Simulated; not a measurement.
## A short convergence ladder for BaCdSbF (P4/nmm, lowered to P4mm by one Ba atom moved off its site; 8 atoms in the cell)

```
CELL_PARAMETERS angstrom
      4.60947     0.00000     0.00000
      0.00000     4.60947     0.00000
      0.00000     0.00000     9.75733
ATOMIC_POSITIONS crystal
  Ba 0.00000 0.50000 0.64561
  Ba 0.50000 0.00000 0.35951
  Cd 0.50000 0.50000 0.00000
  Cd 0.00000 0.00000 0.00000
  Sb 0.00000 0.50000 0.18461
  Sb 0.50000 0.00000 0.81539
  F  0.50000 0.50000 0.50000
  F  0.00000 0.00000 0.50000
```

Base method: LDA (PW92), default PAW files made with PBE (plane waves).

Base settings: basis.ecutwfc = 30.9 Ry; kpoints.mp_grid.grid = 6 6 3; hamiltonian.xc = lda; hamiltonian.pseudopotentials = {kind: paw} (the program's default PAW files); scf.occupations.method = fermi_dirac; scf.occupations.width = 0.0015 Ry.

**The width of Fermi-Dirac smearing**

The mesh stays at the base's, so the ladder's end is converged at best in this setting alone.

Narrow widths need finer meshes than wide ones, so the last steps can hold mesh noise.

Only quantities that move along the ladder and can be compared are tabulated; pressure and forces are left out.

```csv
scf.occupations.width,free energy less the last step's (meV/atom),energy extrapolated to zero width less the last step's (meV/atom)
0.0735 Ry,-421.93,143.97
0.0367 Ry,-54.61,33.16
0.0147 Ry,-2.67,0.61
0.0073 Ry,0.00,0.00
```

Widest scf.occupations.width that holds the energy extrapolated to zero width within 2 meV/atom of the last step, with all finer ones: 0.0147 Ry; the step before is off by 33 meV/atom.

Widest scf.occupations.width that holds the free energy within 5 meV/atom: not settled: the last two steps still differ by 2.7 meV/atom, over half the tolerance, so the ladder does not show it.

On the base run: the starting cell comes from a database of computed structures (which also holds hypothetical and non-ambient phases and stackings), without a prior relaxation at this level. Its lattice was rescaled by up to half a per cent. One atom was moved a little off its site on purpose. In the base run, with a pressure of about -4 GPa the cell is away from its equilibrium volume at this level. The program's pressure includes its estimate of the finite-basis (Pulay) stress.

Keys are those of the program.
